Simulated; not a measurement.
Step 3 of the relaxation of N on the Sb site in zinc-blende GaSb, charge 0: positions (Å) and forces (eV/Å). Method: PBE, PAW (plane waves to 420 eV). 2×2×2 shifted k-points, no spin polarisation. The relaxation began from host sites, with small random moves. Other starts of this defect can end lower.

```
64
Lattice="12.4252 0.0000 0.0000 0.0000 0.0000 -12.4252 0.0000 12.4252 0.0000" Properties=species:S:1:pos:R:3:forces:R:3 pbc="T T T"
Ga    -0.0030     0.0042    -0.0034    0.0054    0.0008    0.0076
Ga     0.1918     3.3434    -2.8942    0.5260    0.4393    0.4529
Ga     2.8955     3.2845    -0.2045   -0.4397    0.5170   -0.4083
Ga     3.1008     0.0031    -3.1131   -0.0076    0.0145   -0.0092
N      1.5141     4.6797    -1.5658    0.0568   -0.0128    0.0054
Sb     1.5497     1.6000    -4.6182   -0.0211    0.1555    0.1589
Sb     4.6193     1.5882    -1.5652   -0.1289    0.1347   -0.0223
Sb     4.6172     4.6574    -4.6148   -0.1521   -0.0024    0.1395
Ga     0.2274     5.9832    -0.2624    0.4820   -0.4774   -0.3900
Ga     0.0000     9.3124    -3.1135    0.0016   -0.0076   -0.0010
Ga     3.1077     9.3138     0.0039    0.0011   -0.0223    0.0101
Ga     2.8946     6.0030    -2.8743   -0.5271   -0.4719    0.3958
Sb     1.5541    10.8683    -1.5537   -0.0099    0.0103   -0.0067
Sb     1.5570     7.7230    -4.6177   -0.0185   -0.1464    0.1356
Sb     4.6249     7.7295    -1.5482   -0.1396   -0.1428    0.0366
Sb     4.6545    10.8727    -4.6589    0.0185    0.0151    0.0088
Ga    -0.0122     0.0174    -6.2007   -0.0009    0.0502    0.0555
Ga    -0.0042     3.1090    -9.3219   -0.0017    0.0160   -0.0360
Ga     3.1082     3.1029    -6.2072   -0.0052    0.0101    0.0308
Ga     3.1180     0.0130    -9.3296    0.0096    0.0374   -0.0417
Sb     1.5591     4.6603    -7.7683   -0.0113    0.0041    0.0038
Sb     1.5458     1.5840   -10.9040   -0.0323    0.1379   -0.1388
Sb     4.6563     1.5545    -7.7620    0.0176    0.0124    0.0001
Sb     4.6142     4.6576   -10.9137   -0.1239    0.0072   -0.1395
Ga     0.0018     6.2177    -6.2137    0.0110    0.0078    0.0223
Ga    -0.0051     9.3057    -9.3333   -0.0003   -0.0526   -0.0678
Ga     3.1167     9.3007    -6.1976    0.0120   -0.0478    0.0387
Ga     3.1119     6.2196    -9.3263   -0.0188    0.0046   -0.0277
Sb     1.5566    10.8726    -7.7623   -0.0188   -0.0056   -0.0050
Sb     1.5521     7.7206   -10.9216   -0.0128   -0.1645   -0.1501
Sb     4.6634     7.7646    -7.7675   -0.0070   -0.0094   -0.0059
Sb     4.6554    10.8724   -10.8734    0.0179   -0.0124   -0.0094
Ga     6.1940     0.0164     0.0062   -0.0426    0.0417    0.0452
Ga     6.2108     3.1071    -3.1098   -0.0193    0.0122    0.0072
Ga     9.3279     3.1029     0.0053    0.0109    0.0084    0.0066
Ga     9.3292     0.0141    -3.1097    0.0601    0.0454   -0.0384
Sb     7.7665     4.6597    -1.5493    0.0085   -0.0178   -0.0058
Sb     7.7628     1.5546    -4.6574    0.0029   -0.0091    0.0086
Sb    10.9123     1.5938    -1.5535    0.1262    0.1578    0.0158
Sb    10.9048     4.6719    -4.6280    0.1294    0.0127    0.1451
Ga     6.2091     6.2120     0.0062   -0.0262    0.0048    0.0005
Ga     6.2012     9.3083    -3.1150   -0.0582   -0.0487   -0.0323
Ga     9.3359     9.3033     0.0050    0.0503   -0.0448    0.0458
Ga     9.3201     6.2178    -3.1046    0.0164    0.0061   -0.0107
Sb     7.7646    10.8723    -1.5486   -0.0035    0.0000   -0.0102
Sb     7.7669     7.7654    -4.6577    0.0013    0.0001    0.0044
Sb    10.9137     7.7286    -1.5583    0.1362   -0.1495   -0.0304
Sb    10.8737    10.8730    -4.6558   -0.0085    0.0029   -0.0029
Ga     6.2125    -0.0003    -6.2127    0.0060   -0.0240   -0.0118
Ga     6.1971     3.0996    -9.3297   -0.0518   -0.0214   -0.0602
Ga     9.3337     3.0954    -6.1961    0.0443   -0.0132    0.0320
Ga     9.3132    -0.0007    -9.3214   -0.0006   -0.0137   -0.0006
Sb     7.7687     4.6580    -7.7649   -0.0064    0.0019    0.0038
Sb     7.7631     1.5569   -10.8752    0.0043    0.0003    0.0005
Sb    10.8702     1.5558    -7.7722    0.0034   -0.0032    0.0069
Sb    10.9198     4.6644   -10.9209    0.1526   -0.0090   -0.1513
Ga     6.2007     6.2180    -6.1957   -0.0571    0.0233    0.0444
Ga     6.2156     9.3209    -9.3210    0.0046    0.0047    0.0039
Ga     9.3179     9.3222    -6.2108   -0.0047    0.0103   -0.0096
Ga     9.3369     6.2193    -9.3322    0.0635    0.0191   -0.0565
Sb     7.7651    10.8711    -7.7665    0.0019    0.0131    0.0110
Sb     7.7686     7.7631   -10.8731   -0.0157   -0.0001   -0.0034
Sb    10.8740     7.7698    -7.7638    0.0012   -0.0177   -0.0008
Sb    10.8751    10.8739   -10.8750   -0.0112    0.0084    0.0003
```

The cell's energy here lies 0.47 eV above the relaxed end, reached after 6 steps.
